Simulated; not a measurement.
**Step by step: formation energy of GaAs (wurtzite, P6₃mc) from the elements**

Consider the formation energy of GaAs (wurtzite, P6₃mc) from the elements. Reaction: Ga (Cmce) + As (R-3m) → GaAs (wurtzite). Negative: the products are lower in energy. The value is per atom of the solid.

GaAs (wurtzite, P6₃mc), 4 atoms in the cell; this is a cell whose start was taken from, or built on, an entry of a structure database, and that this text hasn't matched to a measured one. Conventional cell: a = b = 3.9996 Å, c = 6.5980 Å, α = β = 90.00°, γ = 120.00°.

Method: PAW, neutral cells at 0 K with nuclei at rest, on structures from PBE+D3(BJ). The program runs with its default PAW set. Other levels take these structures. The lattices are those relaxed with PBE+D3(BJ), so at other levels the solids can be strained, which adds to the spread.

Total energies of the cells in eV, at zero smearing width. They compare only within one column; the weights balance every element.

```csv
cell,atoms,weight,PBE+D3(BJ),LDA
GaAs (wurtzite),4,+2,-17280.93007,-16962.51950
Ga (Cmce),4,−1,-15133.25202,-14827.88016
As (R-3m),2,−2,-9713.10870,-9547.34032
```

PBE+D3(BJ): 2 × (-17280.93007) − (-15133.25202) − 2 × (-9713.10870) = -2.391 eV; dividing by 8 atoms gives -0.30 eV/atom.

LDA: 2 × (-16962.51950) − (-14827.88016) − 2 × (-9547.34032) = -2.478 eV; dividing by 8 atoms gives -0.31 eV/atom.

What follows from the PBE+D3(BJ) value: A formula unit of GaAs has 2 atoms, so it forms with -0.2988 × 2 = -0.598 eV, or -57.7 kJ/mol at 96.485 kJ/mol per eV.
